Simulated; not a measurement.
## Response to strain in Sn

Consider Sn (space group I4_1/amd, No. 141; relaxed with 0.1 eV smearing).

```
Sn
1.0
   -2.97480     2.97480     1.60677
    2.97480    -2.97480     1.60677
    2.97480     2.97480    -1.60677
Sn
2
Direct
  0.75000   0.25000   0.50000
  0.00000   0.00000   0.00000
```

Cartesian axes are those of the cell as printed.

Strains are applied to the cell and any free atomic positions relax; under biaxial strain the out-of-plane vector relaxes too.

Computed with Kohn–Sham DFT with the PBE functional, run with PAW and 420 eV plane waves, scalar-relativistic without spin-orbit coupling, earlier PAW set.

Candidates:
(a) biaxial strain −4.59 %, plane normal [001], relaxed out of plane
(b) biaxial strain −3.35 %, plane normal [001], relaxed out of plane
(c) uniaxial strain ε_xx = +1.31 %

Notes on the quantities. energy relative to the base: free energy F.

Order them by energy relative to the base, highest first.

(a) biaxial strain −4.59 %, plane normal [001], relaxed out of plane (+39 meV/atom), (b) biaxial strain −3.35 %, plane normal [001], relaxed out of plane (+20 meV/atom), (c) uniaxial strain ε_xx = +1.31 % (+0.9 meV/atom)

A biaxial case was relaxed in a doubled cell and then solved in the primitive one. Whether these cells are dynamically stable was not tested.
